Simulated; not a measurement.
A geometry from early in the relaxation of a constructed model of the (111) surface of fcc Ni, ferromagnetic, a pseudomorphic layer of Mn in the other hollow (bottom of the slab: a bare face, its two planes held).

```xyz
7
Lattice="2.4886 0.0000 0.0000 -1.2443 2.1552 0.0000 0.0000 0.0000 29.0000" Properties=species:S:1:pos:R:3 pbc="T T T"
Ni     0.0000     1.4368     8.2478
Ni     1.2443     0.7184    10.2797
Ni     0.0000     0.0000    12.3140
Ni     0.0000     1.4368    14.3497
Ni     1.2443     0.7184    16.3863
Ni     0.0000     0.0000    18.4201
Mn     1.2443     0.7184    20.5581
```

Slab: 7 atoms, 12.5 Å thick at the start; k 17x17x1, smearing 0.1 eV, dipole-corrected; one frame; held to the start's symmetry, so lower structures may exist; spin-polarised, no spin-orbit, no U. Mn's moment was started parallel to Ni's at 4 μB and is 1.5 μB once relaxed; with one Mn per cell, antiferromagnetic order within the Mn layer is left out, and it could change the forces.

### Question
Which of the free atoms feel forces over three tenths of the largest with PBE, and what are they? Held atoms (counted from 1): 1, 2.

### Answer


```json
[
 {"atom": "Ni6", "Fx (eV/Å)": "0.00", "Fy": "0.00", "Fz": "0.34"},
 {"atom": "Mn7", "Fx (eV/Å)": "0.00", "Fy": "0.00", "Fz": "-0.28"}
]
```
